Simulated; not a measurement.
An input for Ir 6H (hchhhc) (a stacking that need not occur in nature):

Input:
```yaml
crystal:
  lattice:
    - [2.73710693, 0.0, 0.0]
    - [-1.368553465, 2.370404134, -0.000000017]
    - [0.0, -0.000000094, 13.409031002]
  atoms:
    - { symbol: Ir, position: [0.0, 0.0, 0.0] }
    - { symbol: Ir, position: [0.6666667, 1.3333333, 0.1666667] }
    - { symbol: Ir, position: [0.3333333, 0.6666667, 0.3333333] }
    - { symbol: Ir, position: [0.6666667, 1.3333333, 0.5] }
    - { symbol: Ir, position: [0.3333333, 0.6666667, 0.6666667] }
    - { symbol: Ir, position: [0.6666667, 1.3333333, 0.8333333] }
basis:
  ecutwfc: 420
  ecutrho_ratio: 4
  xc_grid: 2
kpoints:
  mp_grid: { grid: [21, 21, 4] }
hamiltonian:
  xc: pbe
  dispersion: none
  pseudopotentials: { kind: paw }
scf:
  n_extra_bands: 21
  occupations: { method: fermi_dirac, width: 0.05 }
output:
  forces: true
  stress: true
relax:
  f_tol: 0.01
  max_steps: 60
  cell: { stress_tol: 0.03 }
```

Method: PBE (plane waves to 420 eV, PAW). Scalar-relativistic, without spin–orbit coupling. Its k-point mesh 21×21×4, Fermi–Dirac width 0.05 eV.

Problem. What does the end of the output print (band table and long remarks left out, numbers rounded to eight decimals)?

Solution. 
```
SCF converged after 8 iterations
Free energy (F): -71611.588527 eV
Harris-Foulkes:  -71611.588527 eV  (|F-HF|=1.46e-11)
Internal energy: -71611.534843 eV  (E = F + TS)
E sigma→0 (E₀):  -71611.561685 eV
Entropy (-TS):   -0.053683 eV (-8.947 meV/atom)
Fermi energy:    25.004295 eV
--- Per-component energies (eV) ---
  E_band       = -570.333708
  E_kinetic    = 3734.481781
  E_local      = -6574.106139  (includes V_loc(G=0)·N_el)
  E_nonlocal   = 435.189103
  E_hartree    = 2511.918267
  E_xc         = -1606.738326
  E_vxc        = -1799.148522  (∫ρ·V_xc dr)
  E_paw        = -55339.980186  (= ΣΔE_a)
  E_vpaw       = -1390.586793  (= ΣTr[D̂ρ^β])
  E_aug_tail   = 0.000328  (compensation charges beyond the density's cutoff)
  E_ewald      = -14772.299671
  E_smearing   = -0.053683  (= −TS)
  E_closure    = 0.000000  (closes the sum)
  Σ components = -71611.588527   (vs F -71611.588527, Δ=0.00e0)
--- Forces (eV/Å), atoms counted from 1 ---
  atom   1  Ir    0.00000000     0.00000000     0.00000000
  atom   2  Ir    0.00000000     0.00000000     0.00215104
  atom   3  Ir     0.00000000     0.00000000     0.00502522
  atom   4  Ir    0.00000000     0.00000000     0.00000000
  atom   5  Ir     0.00000000    0.00000000    -0.00502522
  atom   6  Ir     0.00000000    0.00000000    -0.00215104
  max |Σ_I F_I| component: 7.37e-17 eV/Å
--- Stress (GPa, compression-positive) ---
       -0.010342       0.000000      0.000000
        0.000000      -0.010342       0.000000
       0.000000       0.000000       0.009903
  P = ⅓ Tr σ = -0.0036 GPa (-0.036 kbar)
--- Relaxed structure (3 steps of the walk, 2 accepted, 1 SCFs on fresh bases) ---
  F+E_penalty+E_count = -71611.58852682 eV   max|allowed force component| = 5.025e-3 eV/Å   (the final SCF, on the basis selected at the relaxed cell)
  cell:  # Å, volume = 87.2469 Å³
    - [2.74134722, 0.0, 0.0]
    - [-1.37067361, 2.37407633, 0.0]
    - [0.0, 1.08299739e-9, 13.40575302]
  atoms:
    - { symbol: Ir, position: [0.0, 0.0, 0.0] }
    - { symbol: Ir, position: [0.66666667, 1.33333333, 0.16689052] }
    - { symbol: Ir, position: [0.33333333, 0.66666667, 0.33236199] }
    - { symbol: Ir, position: [0.66666667, 1.33333333, 0.50000000] }
    - { symbol: Ir, position: [0.33333333, 0.66666667, 0.66763801] }
    - { symbol: Ir, position: [0.66666667, 1.33333333, 0.83310948] }
```

Cost: about 2.5 core-minutes (a rough figure).
